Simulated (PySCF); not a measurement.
PySCF 2.14.0, TPSS/def2-svp, df: In2(mu-F)2(Me)4 ([CH3][In]([CH3])[F].[CH3][In]([CH3])[F]), 20 atoms. The geometry is a generated start, not checked to be a minimum at this level.

```yaml
task: energy and gradient
method: tpss
basis: def2-svp
two_electron_scheme: density fitting
mol.max_memory: 7000 MB
mf.init_guess: minao (default)
mf.DIIS: CDIIS (default)
mf.diis_space: 8 (default)
mf.conv_tol: 1e-09 (default)
effective_core_potentials: those of the basis set, past Kr
basis functions (reference run): 196
grid points (reference run): 1611728
```

```xyz
20

In     1.7972    -0.0138     0.0032
In    -1.7852    -0.0004    -0.0060
F      0.0093     1.4234    -0.0040
C      2.1926    -0.0186     2.1958
H      1.8693    -0.9813     2.5839
H      1.5984     0.7849     2.6228
H      3.2492     0.1389     2.3949
C      2.2166    -0.0151    -2.1843
H      2.4637    -1.0275    -2.4913
H      3.0364     0.6622    -2.4056
H      1.3060     0.3158    -2.6722
F      0.0014    -1.4327    -0.0102
C     -2.1894     0.0130     2.1835
H     -2.7011    -0.9022     2.4675
H     -2.7967     0.8807     2.4299
H     -1.2201     0.0741     2.6709
C     -2.2199     0.0210    -2.1907
H     -2.1782    -1.0003    -2.5620
H     -1.4476     0.6261    -2.6570
H     -3.2020     0.4519    -2.3692
```

Differences are taken against the run with mf.grids.level = 8; no run here is proven converged. Single runs; times are not shown.

Measured:

| setting | grid points | energy against the reference | difference in forces (largest component) |
|---|---|---|---|
| the reference | 1611728 | — | — |
| mf.grids.level = 6 | 932648 | −0.0091 meV/atom | 1.6 meV/Å |
| mf.grids.level = 5 | 636800 | +0.023 meV/atom | 1.8 meV/Å |
| mf.grids.level = 4 | 424856 | −0.0055 meV/atom | 3.6 meV/Å |
| mf.grids.level = 3 (default) | 246440 | −0.069 meV/atom | 3.8 meV/Å |
| mf.grids.level = 2 | 160592 | −0.035 meV/atom | 17 meV/Å |
| mf.grids.level = 1 | 77160 | +0.72 meV/atom | 44 meV/Å |

**Question.** Estimate the difference from the reference for mf.grids.level = 0.

**Answer.** grid points: 19568; energy against the reference: +57 meV/atom; difference in forces (largest component): 230 meV/Å. Total energies are compared; such shifts often cancel in part in energy differences. The gradients leave out the derivatives of the grid weights.
